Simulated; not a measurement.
Base system: CdF2 in the fluorite structure (space group Fm-3m, No. 225; a = 5.384 Å).

Perturbation: the cell is scaled by 1.0068 in all directions, atoms relaxed at fixed cell.

Levels (PAW): PBEsol (420 eV, spin-orbit coupling left out); PBEsol+SOC (420 eV, noncollinear with spin-orbit coupling).

The geometry is relaxed with PBEsol.

| Property | Result |
|---|---|
| PBEsol lowest conduction level above the VBM at special points | Γ 2.87 eV; L 6.94 eV; U 7.71 eV; K 7.71 eV |
| PBEsol width of the top valence band | 0.51 eV |
| PBEsol gap character | indirect, W → Γ |

With PBEsol+SOC at the same geometry, the lowest conduction level above the VBM at special points stays Γ 2.87 eV; L 6.94 eV; U 7.71 eV; K 7.71 eV; the width of the top valence band shrinks by 0.07 eV, from 0.51 eV to 0.44 eV; the gap character remains indirect, W → Γ.

Single points use the geometry relaxed with PBEsol. The spin-orbit shifts are approximate. The cells carry an imposed strain or load. Stability against distortions was not tested.
